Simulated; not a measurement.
Consider a periodic stack without vacuum, rock-salt HfC (0 0 1) on alpha cristobalite (0 0 1) (film strained to the substrate, started from cuts of the bulks and a machine-learned relaxation; slabs Si16O32 and C20Hf20, both stoichiometric): substrate slab Si16O32, film C20Hf20, surface cells [[-1, 1], [-1, -1]] and [[-3, -1], [-1, -2]], film strained by -2.3 and -2.3 %, outermost planes O/O and CHf/CHf as cut, which need not be the usual terminations. Its start:

```
CELL_PARAMETERS angstrom
      7.18852     0.00000     0.02223
      0.00000     7.18852     0.06028
      2.17340     2.89942    23.74554
ATOMIC_POSITIONS crystal
  Si 0.12692 0.94267 0.20497
  Si 0.62676 0.50611 0.19146
  Si 0.67891 0.03824 0.05424
  Si 0.28653 0.40515 0.05177
  Si 0.35766 0.75860 0.11008
  Si 0.91629 0.24867 0.13378
  Si 0.39118 0.16271 0.26871
  Si 0.84328 0.66559 0.28154
  O  0.31359 0.02565 0.22663
  O  0.69993 0.64307 0.23401
  O  0.18682 0.82979 0.15121
  O  0.81245 0.42934 0.15658
  O  0.45524 0.95536 0.07455
  O  0.10801 0.30038 0.09129
  O  0.49906 0.63148 0.14773
  O  0.98290 0.11015 0.18685
  O  0.50698 0.37541 0.05875
  O  0.79230 0.84137 0.05172
  O  0.50668 0.33300 0.22853
  O  0.01722 0.80328 0.25532
  O  0.52506 0.04400 0.31099
  O  0.93076 0.46370 0.30316
  O  0.25683 0.63540 0.06581
  O  0.76487 0.14216 0.10275
  Si 0.05490 0.81117 0.50519
  Si 0.50104 0.34107 0.51114
  Si 0.59216 0.89538 0.36216
  Si 0.08334 0.36824 0.34365
  Si 0.28003 0.60128 0.42131
  Si 0.81861 0.12720 0.44108
  Si 0.37615 0.93323 0.57419
  Si 0.74142 0.55934 0.58186
  O  0.25695 0.85917 0.52608
  O  0.56049 0.51960 0.54462
  O  0.09332 0.67608 0.45613
  O  0.68205 0.25471 0.47834
  O  0.42082 0.77769 0.39997
  O  0.97085 0.25452 0.39901
  O  0.36974 0.43600 0.46353
  O  0.93937 0.99274 0.48361
  O  0.21481 0.23620 0.30690
  O  0.73446 0.74833 0.33508
  O  0.37827 0.17471 0.55456
  O  0.93074 0.70018 0.56091
  O  0.59810 0.88618 0.57462
  O  0.84053 0.35154 0.58316
  O  0.21665 0.52114 0.36581
  O  0.69616 0.00576 0.40522
  C  0.37050 0.45323 0.76525
  C  0.96964 0.65066 0.76295
  C  0.17004 0.04868 0.76580
  C  0.76880 0.24897 0.76937
  C  0.56701 0.84692 0.76394
  C  0.29676 0.81562 0.64862
  C  0.90218 0.98585 0.66943
  C  0.10150 0.39576 0.67113
  C  0.69786 0.58952 0.65890
  C  0.50012 0.19168 0.67135
  C  0.29223 0.36644 0.97572
  C  0.90985 0.55793 0.96337
  C  0.11018 0.96792 0.96184
  C  0.70170 0.15271 0.97747
  C  0.50951 0.76305 0.96150
  C  0.23737 0.70535 0.86501
  C  0.83811 0.90585 0.86567
  C  0.03634 0.30489 0.86890
  C  0.63514 0.50164 0.86820
  C  0.43815 0.10731 0.86952
  Hf 0.26800 0.74970 0.76681
  Hf 0.86725 0.94614 0.76638
  Hf 0.06763 0.35165 0.76733
  Hf 0.66943 0.54964 0.76529
  Hf 0.47152 0.14833 0.76681
  Hf 0.39669 0.48748 0.66770
  Hf 0.99947 0.69350 0.66255
  Hf 0.19736 0.10170 0.67040
  Hf 0.80643 0.27902 0.66765
  Hf 0.60763 0.89759 0.66342
  Hf 0.20663 0.67674 0.96246
  Hf 0.81309 0.84893 0.96597
  Hf 0.00530 0.26082 0.96590
  Hf 0.60857 0.46305 0.97165
  Hf 0.40406 0.05459 0.96658
  Hf 0.33842 0.40604 0.86715
  Hf 0.93454 0.60402 0.86638
  Hf 0.13728 0.00797 0.86518
  Hf 0.73657 0.20493 0.86751
  Hf 0.53987 0.80356 0.86640
```

The start was prepared with a machine-learned potential, and the result is one local minimum, with the in-plane cell held and forces under 0.04 eV/Å; the film can end far from its bulk form.

Level of theory: PBE (plane waves to 420 eV, PAW). Scalar-relativistic, without spin–orbit coupling; the runs are not spin-polarised; PBE gaps are too small against experiment. Its k-point mesh 4×4×1, Fermi–Dirac width 0.05 eV.

Task: Predict the relaxed interface.

Result: 
* **period**: 22.90 Å
* **heights between the nearest atoms of the two slabs at the two interfaces**: 1.57 and 1.64 Å
* **Hf–Si contacts across the interfaces within 1.22 times the sum of covalent radii**: 15, mean 3.07 Å
* **Hf–O contacts across the interfaces within 1.22 times the sum of covalent radii**: 10, mean 2.37 Å
* **C–Si contacts across the interfaces within 1.22 times the sum of covalent radii**: 4, mean 1.90 Å
